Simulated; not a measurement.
PbO, response to strain

Consider PbO (space group P4/nmm, No. 129).

```
PbO
1.0
    3.96959     0.00000     0.00000
    0.00000     3.96959     0.00000
    0.00000     0.00000     4.70543
Pb O
2 2
Direct
  0.50000   0.00000   0.74936
  0.00000   0.50000   0.25064
  0.50000   0.50000   0.00000
  0.00000   0.00000   0.00000
```

Cartesian axes are those of the cell as printed.

Strains are applied to the cell and any free atomic positions relax; under biaxial strain the out-of-plane vector relaxes too.

Method: DFT with PBEsol-D3(BJ), PAW potentials and a 420 eV plane-wave cutoff, no SOC.

Notes on the quantities. pressure: mean of the normal stresses, compression positive.

```json
[
 {"case": "base", "band gap": "0.90 eV", "ratio −ε⊥/ε∥": "–", "pressure": "0.00 GPa"},
 {"case": "biaxial strain +0.60 %, plane normal [001], relaxed out of plane", "band gap": "0.95 eV", "ratio −ε⊥/ε∥": "–", "pressure": "-0.46 GPa"},
 {"case": "biaxial strain +1.20 %, plane normal [001], relaxed out of plane", "band gap": "1.00 eV", "ratio −ε⊥/ε∥": "1.62", "pressure": "-0.90 GPa"},
 {"case": "biaxial strain +1.80 %, plane normal [001], relaxed out of plane", "band gap": "1.05 eV", "ratio −ε⊥/ε∥": "1.67", "pressure": "-1.30 GPa"},
 {"case": "biaxial strain +2.40 %, plane normal [001], relaxed out of plane", "band gap": "…", "ratio −ε⊥/ε∥": "…", "pressure": "…"},
 {"case": "biaxial strain +3.00 %, plane normal [001], relaxed out of plane", "band gap": "1.14 eV", "ratio −ε⊥/ε∥": "1.72", "pressure": "-2.03 GPa"}
]
```

Task: Some entries are withheld; estimate them.

Result: 
- biaxial strain +2.40 %, plane normal [001], relaxed out of plane, band gap: 1.09 eV
- biaxial strain +2.40 %, plane normal [001], relaxed out of plane, ratio −ε⊥/ε∥: 1.69
- biaxial strain +2.40 %, plane normal [001], relaxed out of plane, pressure: -1.68 GPa

With Pb present, leaving out spin-orbit coupling can change the band edges. Stability against distortions was not tested.
